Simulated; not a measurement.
The parent structure is TaC in the rock salt structure (space group Fm-3m, No. 225; a = 4.462 Å; relaxed with 0.1 eV smearing). Axes: x, y, z lie along the cube axes.

Level of theory: r2SCAN, no SOC.

Before the change:

The volume per atom comes out as 11.11 Å³.

The change: biaxial strain −1.86 %, plane normal [111], relaxed out of plane (Cartesian); in-plane vectors clamped, the third vector and the atoms free.

**Question.** Predict the new volume per atom.

**Answer.** The volume per atom decreases by 0.265 Å³ to 10.84 Å³.

**Question.** What does the calculation give for the energy relative to the base after the change?

**Answer.** The energy grows by 16 meV/atom.

Whether these cells are dynamically stable was not tested. All final runs are without spin polarisation. An odd electron count without spin: TaC.
